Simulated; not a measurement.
# A computed series for Si3N4: pressure series

The parent structure is spinel-type Si3N4, a high-pressure phase (space group Fd-3m, No. 227; a = 7.744 Å).

Cell and atoms are relaxed at each pressure.

Computed with PBEsol (PAW; 420 eV plane waves; spin-orbit coupling left out).

Notes on the quantities. electron mass: degenerate bands, along [100].

| variant | band gap | smallest direct gap | electron mass |
|---|---|---|---|
| base | 3.29 eV | 3.32 eV | 0.33, 0.33, 0.59 mₑ (at Γ) |
| pressure −2 GPa | 3.26 eV | 3.30 eV | 0.32, 0.32, 0.58 mₑ (at Γ) |
| pressure −1 GPa | 3.28 eV | 3.31 eV | 0.33, 0.33, 0.59 mₑ (at Γ) |
| pressure 0.3 GPa | 3.29 eV | 3.33 eV | 0.33, 0.33, 0.59 mₑ (at Γ) |
| pressure 0.7 GPa | 3.30 eV | 3.33 eV | 0.33, 0.33, 0.59 mₑ (at Γ) |
| pressure 1.5 GPa | 3.31 eV | 3.34 eV | 0.33, 0.33, 0.59 mₑ (at Γ) |
| pressure 3 GPa | 3.33 eV | 3.36 eV | 0.33, 0.33, 0.59 mₑ (at Γ) |
| pressure 5 GPa | 3.35 eV | 3.38 eV | 0.33, 0.33, 0.59 mₑ (at Γ) |
| pressure 7.5 GPa | 3.38 eV | 3.41 eV | 0.33, 0.33, 0.59 mₑ (at Γ) |
| pressure 10 GPa | 3.41 eV | 3.43 eV | 0.32, 0.32, 0.57 mₑ (at Γ) |

Load acts through the strain it causes; cell and atoms are relaxed under it. Masses are band curvatures over ±0.01 Å⁻¹ around the edge; their small differences between rows follow no smooth trend and should not be read as an effect of pressure. Stability against distortions was not tested. No other phases were tried under pressure.
